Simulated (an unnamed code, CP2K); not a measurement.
An unnamed-code input for a self-consistent single point of La₂AlGe (Amm2, 4 atoms in the cell) (DFT, PBEsol, plane waves, PAW files made with PBE):

Unnamed-code input:
```yaml
# La2AlGe
crystal:
  lattice:
    - [4.08268600, 0.00000000, 0.00000000]
    - [0.00000000, 2.24420000, 5.64253300]
    - [0.00000000, -2.24420000, 5.64253300]
  atoms:
    - { symbol: La, position: [0.00000000, 0.64103000, 0.64103000] }
    - { symbol: La, position: [0.50000000, 0.35595000, 0.35595000] }
    - { symbol: Al, position: [0.00000000, 0.93397000, 0.93397000] }
    - { symbol: Ge, position: [0.50000000, 0.06905000, 0.06905000] }
kpoints:
  mp_grid:
    grid: [6, 5, 5]
hamiltonian:
  xc: pbesol
  pseudopotentials:
    paw: { folder: ./paw }
    kind: paw
scf:
  occupations:
    method: fermi_dirac
    width: 0.05
output:
  forces: true
  eigenvalues: true
  stress: true
```

**Question.** Give the CP2K input for the same structure, mesh, smearing and functional.

**Answer.** This is the input that was run; spellings and numerical settings could be chosen otherwise.

```
&GLOBAL
  PROJECT calc
  RUN_TYPE ENERGY_FORCE
  PRINT_LEVEL MEDIUM
&END GLOBAL
&FORCE_EVAL
  METHOD Quickstep
  STRESS_TENSOR ANALYTICAL
  &DFT
    BASIS_SET_FILE_NAME BASIS_MOLOPT
    BASIS_SET_FILE_NAME BASIS_MOLOPT_UCL
    POTENTIAL_FILE_NAME GTH_POTENTIALS
    &QS
      METHOD GPW
      EPS_DEFAULT 1E-10
    &END QS
    &MGRID
      CUTOFF 500
      REL_CUTOFF 50
      NGRIDS 5
    &END MGRID
    &SCF
      SCF_GUESS ATOMIC
      EPS_SCF 1E-6
      MAX_SCF 100
      ADDED_MOS 6
      &DIAGONALIZATION
        ALGORITHM STANDARD
      &END DIAGONALIZATION
      &MIXING
        METHOD BROYDEN_MIXING
        ALPHA 0.2
        NBUFFER 10
      &END MIXING
      &SMEAR ON
        METHOD FERMI_DIRAC
        ELECTRONIC_TEMPERATURE [K] 580.23
      &END SMEAR
    &END SCF
    &KPOINTS
      SCHEME MONKHORST-PACK 6 5 5
      GAMMA_CENTERED T
    &END KPOINTS
    &XC
      &XC_FUNCTIONAL
        &PBE
          PARAMETRIZATION PBESOL
        &END PBE
      &END XC_FUNCTIONAL
    &END XC
    &PRINT
      &MO
        EIGENVALUES T
        OCCUPATION_NUMBERS T
        NDIGITS 8
        FILENAME mo
        &EACH
          QS_SCF 0
        &END EACH
        ADD_LAST NUMERIC
      &END MO
      &MULLIKEN ON
      &END MULLIKEN
    &END PRINT
  &END DFT
  &SUBSYS
    &CELL
      ABC 4.08268600 6.07244700 6.07244748
      ALPHA_BETA_GAMMA 43.37831942 90.00000000 90.00000000
      PERIODIC XYZ
    &END CELL
    &COORD
      SCALED
      La       0.00000000     0.64103000     0.64103000
      La       0.50000000     0.35595000     0.35595000
      Al       0.00000000     0.93397000     0.93397000
      Ge       0.50000000     0.06905000     0.06905000
    &END COORD
    &KIND La
      BASIS_SET DZVP-MOLOPT-SR-GTH-q11
      POTENTIAL GTH-PBE-q11
    &END KIND
    &KIND Al
      BASIS_SET DZVP-MOLOPT-SR-GTH-q3
      POTENTIAL GTH-PBE-q3
    &END KIND
    &KIND Ge
      BASIS_SET DZVP-MOLOPT-SR-GTH-q4
      POTENTIAL GTH-PBE-q4
    &END KIND
  &END SUBSYS
  &PRINT
    &FORCES ON
    &END FORCES
    &STRESS_TENSOR ON
    &END STRESS_TENSOR
  &END PRINT
&END FORCE_EVAL
```

Basis settings and potentials, where a program has them, do not carry over. This input uses DFT PBEsol, GPW, DZVP-MOLOPT-SR-GTH basis, GTH-PBE potentials (GTH_POTENTIALS).

The starting cell comes from a database of computed structures (which also holds hypothetical and non-ambient phases and stackings), without a prior relaxation at this level. Its lattice was rescaled by a random factor within 2.5 % of one. For this run, on top of that: lattice scaled by 0.98.
